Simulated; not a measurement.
Consider a periodic stack without vacuum, hcp Ti (0 0 1) on alpha cristobalite (1 0 1), one O vacancy in the substrate about 2 Å from each interface (film strained to the substrate, started from cuts of the bulks and a machine-learned relaxation): substrate slab Si14O26, film Ti24, surface cells [[0, 1], [-1, 0]] and [[-3, 0], [-1, -2]], film strained by -1.0 and -0.1 %, outermost planes OSi/OSi and Ti/Ti as cut, which need not be the usual terminations and can put a slab off its formula. Its start:

```
CELL_PARAMETERS angstrom
      8.73100     0.00000    -0.04781
      0.00000     5.08305     0.00481
     -0.13774     0.02315    23.80325
ATOMIC_POSITIONS crystal
  Si 0.93019 0.77138 0.07015
  Si 0.47982 0.14974 0.04391
  Si 0.46151 0.32720 0.19564
  Si 0.26605 0.70196 0.03290
  O  0.10023 0.63146 0.06805
  O  0.79390 0.61007 0.03526
  O  0.92439 0.05245 0.03436
  O  0.33494 0.96008 0.06901
  O  0.88696 0.81260 0.13589
  O  0.39194 0.45498 0.05062
  O  0.28057 0.24612 0.20248
  Si 0.59901 0.82045 0.25594
  Si 0.11886 0.24194 0.23432
  Si 0.12782 0.32912 0.36792
  Si 0.92715 0.74004 0.20121
  O  0.77254 0.74259 0.23803
  O  0.47814 0.60966 0.22958
  O  0.14183 0.31624 0.30009
  O  0.55958 0.11655 0.23498
  O  0.04680 0.94840 0.22869
  O  0.59043 0.81721 0.32386
  O  0.00035 0.44724 0.20438
  O  0.95186 0.25885 0.38357
  Si 0.26463 0.83266 0.42889
  Si 0.80025 0.24560 0.42210
  Si 0.77939 0.27082 0.55006
  Si 0.60900 0.74783 0.39008
  O  0.44662 0.76215 0.42135
  O  0.16865 0.62594 0.38775
  O  0.84626 0.31892 0.48734
  O  0.24432 0.12066 0.39735
  O  0.73080 0.95026 0.41930
  O  0.67529 0.45072 0.39727
  O  0.60506 0.15803 0.54195
  Si 0.44943 0.15191 0.58462
  Si 0.23891 0.60878 0.58536
  O  0.77596 0.53621 0.59045
  O  0.89136 0.07817 0.58857
  O  0.39065 0.83357 0.57277
  O  0.31984 0.34425 0.55238
  Ti 0.64494 0.32100 0.65834
  Ti 0.30070 0.31416 0.67368
  Ti 0.46450 0.80152 0.66578
  Ti 0.98049 0.33084 0.64903
  Ti 0.12470 0.82026 0.67337
  Ti 0.81297 0.82110 0.64589
  Ti 0.49484 0.49025 0.76160
  Ti 0.14302 0.48809 0.76325
  Ti 0.32195 0.97912 0.76401
  Ti 0.82277 0.51673 0.75108
  Ti 0.96884 0.01382 0.75825
  Ti 0.65249 0.99704 0.75590
  Ti 0.65503 0.30217 0.86633
  Ti 0.32950 0.33695 0.85672
  Ti 0.50765 0.80915 0.86141
  Ti 0.97766 0.32987 0.85838
  Ti 0.15278 0.84472 0.85675
  Ti 0.82387 0.82495 0.87040
  Ti 0.50511 0.50040 0.96244
  Ti 0.16803 0.49651 0.94452
  Ti 0.35372 0.99650 0.94714
  Ti 0.83144 0.46175 0.96038
  Ti 0.02253 0.99417 0.96083
  Ti 0.69846 0.96053 0.98575
```

The start was prepared with a machine-learned potential, and the result is one local minimum, with the in-plane cell held and forces under 0.04 eV/Å; the film can end far from its bulk form.

Method: PBE (plane waves to 420 eV, PAW). No spin–orbit coupling; the runs are not spin-polarised; PBE gaps are too small against experiment. Its k-point mesh 3×5×1, Fermi–Dirac width 0.05 eV.

Problem. Predict the relaxed interface.

Solution. 
* **period**: 22.20 Å
* **gaps between the outermost planes at the two interfaces**: 1.22 and 1.15 Å
* **Si–Ti contacts across the interfaces within 1.22 times the sum of covalent radii**: 16, mean 2.80 Å
* **O–Ti contacts across the interfaces within 1.22 times the sum of covalent radii**: 14, mean 2.17 Å
